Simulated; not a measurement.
## How far PBE and r2SCAN part for La, uniaxial strain ε_yy = +0.95 %

Take La (space group P6_3/mmc, No. 194; a = 3.769 Å, c = 12.114 Å; relaxed with 0.1 eV smearing) as the base. Axes: x lies along a and z along c of the hexagonal cell.

(Cell as relaxed with PBE.)

Levels (PAW): PBE (420 eV, no spin-orbit coupling); r2SCAN (500 eV, no SOC).

Each level relaxes its own structure.

```tsv
base	PBE	r2SCAN
volume per atom	37.27 Å³	37.40 Å³
lattice parameter a	3.769 Å	3.784 Å
band gap	zero	zero
```

Perturbation: uniaxial strain ε_yy = +0.95 %, all other strain components held at zero, atoms relaxed at fixed cell.

| quantity | PBE | r2SCAN |
|---|---|---|
| band gap | zero | zero |
| shortest interatomic distance | 3.733 Å | 3.727 Å |
| stress (xx, yy, zz, yz, xz, xy; compression positive) | (-0.2, -0.4, -0.1, 0.0, 0.0, 0.0) GPa | (-0.2, -0.4, -0.1, 0.0, 0.0, 0.0) GPa |
| largest internal atomic displacement | 0.014 Å | 0.017 Å |

PBE's shortest interatomic distance lies 0.006 Å above r2SCAN's (0.2 %); the two agree on the band gap and stress. Neither level is exact; r2SCAN is the comparison here, not a measurement.

No phonon test of stability was made.
